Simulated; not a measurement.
monolayer As under uniaxial strain yy, other axes clamped: electron conductivity mass by PBE, rigid bands (plane waves, PAW, scalar-relativistic). The unloaded cell, whose axes the loads refer to:

```
CELL_PARAMETERS angstrom
      3.60509     0.00000     0.00000
     -1.80254     3.12210     0.00000
      0.00000     0.00000    17.27314
ATOMIC_POSITIONS crystal
  As 0.66667 0.33333 0.54026
  As 0.33333 0.66667 0.45974
```

| uniaxial strain yy, other axes clamped (%) | electron conductivity mass (mₑ) |
|---|---|
| -2 | 0.231 |
| 0 | ? |
| 2 | 0.242 |
| 4 | 0.246 |

Fit a straight line to ln(electron conductivity mass) against the load over the rows given, and predict the row at 0 %.

The means are x̄ = 1.333 % and ȳ = -1.4289; Σ(x − x̄)(y − ȳ) = 0.1988 and Σ(x − x̄)² = 18.67, so the slope is 1.06 % per % of strain, and the rows given lie within 0.29 % of the line. At 0 % the line gives 0.236 mₑ; the calculation gives 0.235 mₑ, 0.51 % from it.

Masses are for dilute carriers at 300 K, harmonic means over directions unless an axis is named. Spin-orbit coupling is left out. The structure type is held at every load. Geometry: cell and atoms relaxed with PBE.
